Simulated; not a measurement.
## SnS2: biaxial strain −3.59 %, plane normal [001], relaxed out of plane

Consider SnS$_{2}$ in the CdI2 type structure (space group P-3m1, No. 164; a = 3.661 Å, c = 5.964 Å; layered, stacked along the Cartesian z axis). Axes: x lies along a and z along c of the hexagonal cell.

It is then changed as follows: compressive biaxial strain of 3.59 % in the plane normal to [001], as in epitaxy on a mismatched substrate; the out-of-plane cell vector and the atoms relax.

Calculations: r2SCAN+rVV10 (PAW, no spin-orbit coupling). Γ-centred 10×10×6 mesh, Fermi–Dirac width 0.05 eV.

The volume per atom shrinks by 1.06 Å³, from 23.07 Å³ to 22.01 Å³ and the space group stays P-3m1 (No. 164). The shortest interatomic distance decreases by 0.035 Å, from 2.571 Å to 2.536 Å and the pressure (mean of the normal stresses, compression positive) goes from zero to 4.54 GPa. The band gap falls by 0.05 eV, from 1.76 eV to 1.71 eV and the gap character goes from indirect, Γ → L–M (33 % along) to indirect, k = (0, 0.100, 0.167) in the run's primitive reciprocal basis → L–M (17 % along). The smallest direct gap rises by 0.01 eV (2.23 eV → 2.24 eV) and the width of the top valence band rises by 0.27 eV (1.31 eV → 1.58 eV). The out-of-plane strain is +2.63 % and the ratio −ε⊥/ε∥ amounts to 0.73. The mean in-plane stress (compression positive) amounts to +6.8 GPa.

Stability against distortions was not tested.
